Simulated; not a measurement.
The parent structure is ZnSiP₂ in the chalcopyrite structure (space group I-42d, No. 122; a = 5.353 Å, c = 10.445 Å). Axes: x, y, z lie along a, b, c of the conventional cell.

The values are results of an electronic-structure code, PBEsol, PAW, cutoff 420 eV, no spin-orbit coupling, not measurements.

Base values:

- Gap character = direct at Γ

The change: the symmetric strain tensor [-0.0159 0.0112 -0.0053; 0.0112 0.0134 0.0018; -0.0053 0.0018 0.0001], atoms relaxed at fixed cell.

**Question.** Estimate the effect on the stress.

**Answer.** The stress (xx, yy, zz, yz, xz, xy; compression positive) amounts to (1.42, -0.91, 0.21, -0.24, 0.77, -1.58) GPa.

**Question.** Estimate the effect on the gap character.

**Answer.** The gap character is still direct at Γ.

No phonon test of stability was made. Labels are those of the standard path for the cell's own space group.
